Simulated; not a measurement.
A 49-atom cell of O interstitial in hcp Os, charge 0, off equilibrium (a step of a relaxation). Computed with PBE, PAW (plane waves to 420 eV). 4×4×4 shifted k-points, no spin polarisation. The relaxation began from host sites. No random moves were made, so the site's symmetry is held. Other starts of this defect can end lower.

```
49
Lattice="8.263 0.000 0.000 0.000 9.541 0.000 0.000 0.000 8.693" Properties=species:S:1:pos:R:3 pbc="T T T"
Os     0.000     1.589     1.087
Os     0.000     3.182     3.260
Os     1.377     0.796     3.260
Os     1.377     3.974     1.087
Os     0.000     1.589     5.433
Os     0.000     3.182     7.606
Os     1.377     0.796     7.606
Os     1.377     3.974     5.433
Os     0.000     6.359     1.087
Os     0.000     7.952     3.260
Os     1.377     5.567     3.260
Os     1.377     8.745     1.087
Os     0.000     6.359     5.433
Os     0.000     7.952     7.606
Os     1.377     5.567     7.606
Os     1.377     8.745     5.433
Os     2.754     1.589     1.087
Os     2.754     3.182     3.260
Os     4.131     0.796     3.260
Os     4.131     3.974     1.087
Os     2.754     1.589     5.433
Os     2.754     3.182     7.606
Os     4.131     0.796     7.606
Os     4.131     3.974     5.433
Os     2.754     6.359     1.087
Os     2.754     7.952     3.260
Os     4.131     5.567     3.260
Os     4.131     8.745     1.087
Os     2.754     6.359     5.433
Os     2.754     7.952     7.606
Os     4.131     5.567     7.606
Os     4.131     8.745     5.433
Os     5.508     1.589     1.087
Os     5.508     3.182     3.260
Os     6.886     0.796     3.260
Os     6.886     3.974     1.087
Os     5.508     1.589     5.433
Os     5.508     3.182     7.606
Os     6.886     0.796     7.606
Os     6.886     3.974     5.433
Os     5.508     6.359     1.087
Os     5.508     7.952     3.260
Os     6.886     5.567     3.260
Os     6.886     8.745     1.087
Os     5.508     6.359     5.433
Os     5.508     7.952     7.606
Os     6.886     5.567     7.606
Os     6.886     8.745     5.433
O      2.754     0.000     0.000
```

Problem. Which atoms (counted from 1) feel the largest forces, and how much energy is released by the end of this relaxation?

Solution. 
| atom | Fx | Fy | Fz | size (eV/Å) |
|---|---|---|---|---|
| Os30 | 0.00 | -5.21 | -3.10 | 6.06 |
| Os17 | 0.00 | 5.21 | 3.10 | 6.06 |
| Os7 | -4.52 | 2.54 | -3.09 | 6.04 |
| Os12 | -4.52 | -2.54 | 3.09 | 6.04 |
| Os23 | 4.52 | 2.54 | -3.09 | 6.04 |
| Os28 | 4.52 | -2.54 | 3.09 | 6.04 |
Relaxation lowers the energy by 2.97 eV.
